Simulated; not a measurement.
**Effect of pressure 0.9 GPa on Te**

The parent structure is Te (space group P3_121, No. 152; a = 4.317 Å, c = 5.955 Å; made of chains).

One thing is altered: cell and atoms relaxed at a pressure of 0.9 GPa.

Computed with PBEsol, no spin-orbit coupling, earlier PAW set. Γ-centred 13×13×8 mesh, Fermi–Dirac width 0.05 eV.

| quantity | base | changed | shift |
|---|---|---|---|
| volume per atom | 32.04 Å³ | 31.26 Å³ | -0.78 Å³ |
| c/a ratio | 1.380 | 1.397 | +0.017 |
| shortest interatomic distance | 290.8 pm | 291.2 pm | +0.4 pm |
| enthalpy H = E + PV relative to the base's energy | – | +0.18 eV/atom | – |
| band gap | about 0.01 eV (below the smearing width) | zero | closes |

Final structure:

```xyz
3
Lattice="4.2643 0.0000 0.0000 -2.1321 3.6930 0.0000 0.0000 0.0000 5.9556" Properties=species:S:1:pos:R:3 pbc="T T T"
Te     1.2300     0.0000     1.9852
Te    -0.6150     1.0652     3.9704
Te     1.5171     2.6278     0.0000
```

Cost of the whole job for the changed cell (relaxation, final SCF and bands): around 5 core-minutes (rough).

With Te present, leaving out spin-orbit coupling can change the band edges. Load acts through the strain it causes; cell and atoms are relaxed under it. Whether these cells are dynamically stable was not tested. No dispersion term is included in the PBEsol runs. The zero or small gap of Te can change with the level of theory.
